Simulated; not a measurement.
Base system: PtSe₂ in the CdI2 type structure (space group P-3m1, No. 164; a = 3.7352 Å, c = 5.2073 Å; layered, stacked along the Cartesian z axis; relaxed with 0.1 eV smearing). Axes: x lies along a and z along c of the hexagonal cell.

Calculations: r2SCAN+rVV10/PAW, no spin-orbit coupling.

Base values:

```
Item                Value
---------------  --------
Volume per atom  20.97 Å³
```

One thing is altered: biaxial strain +1.43 %, plane normal [001], relaxed out of plane (Cartesian); in-plane vectors clamped, the third vector and the atoms free.

What happens to the in-plane stress and volume per atom?

The mean in-plane stress (compression positive) is -2.4 GPa; the volume per atom drops by 0.07 Å³ (20.97 Å³ → 20.90 Å³).

Both cells were relaxed with 0.1 eV Fermi-Dirac smearing on an 18×18×11 k-mesh. The volume change is too small to settle its sign: with 0.05 eV smearing on a 14×14×9 mesh, the unstrained cell alone relaxes to 21.12 Å³ per atom instead of 20.97 Å³. Stability against distortions was not tested. All final runs are without spin polarisation.
